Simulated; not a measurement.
By hand: formation energy of C34F (F-43m) from the elements

We look at the formation energy of C34F (F-43m) from the elements. Reaction: 34 C (graphite) + 1/2 F2 (gas) → C34F (F-43m). A negative value means that the right-hand side lies lower. The value is per atom of the solid.

C34F (F-43m), 35 atoms in the cell; this is a structure built by hand that this text hasn't matched to a measured one. It is a type-II carbon clathrate with one F atom held by symmetry at the centre of a large cage. The electron count is odd and no starting moments were set, so a magnetic state, or F bonded to the cage wall, may lie lower. Conventional cell: a = b = c = 9.6067 Å, α = β = γ = 90.00°.

Method: PAW, neutral cells at 0 K with nuclei at rest, on structures from PBE+D3(BJ). The program runs with its default PAW set. Other levels take these structures. The lattices are those relaxed with PBE+D3(BJ), so at other levels the solids can be strained. Larger cells are relaxed from a start prepared with the learned potential CHGNet, on a coarser mesh till forces fall under 0.03 eV/Å, which some starts already meet. A dispersion term (D3(BJ), or D4 for r2SCAN) was computed beside these levels and is taken off wherever the name lacks it. The PAW files were made for PBE and serve at the other functionals too. Space groups of crystals are read within 0.01 Å.

Total energies of the cells in eV, at zero smearing width. They compare only within one column; the weights balance every element.

| cell | atoms | weight | r2SCAN |
|---|---|---|---|
| C34F (F-43m) | 35 | +2 | -9356.06533 |
| C (graphite) | 4 | −17 | -1006.66207 |
| F2 (gas) | 2 | −1 | -1613.70518 |

r2SCAN: 2 × (-9356.06533) − 17 × (-1006.66207) − (-1613.70518) = 14.830 eV; dividing by 70 atoms gives 0.21 eV/atom.

What follows from the r2SCAN value: A formula unit of C34F has 35 atoms, so it forms with 0.2119 × 35 = 7.417 eV, or 715.6 kJ/mol at 96.485 kJ/mol per eV.
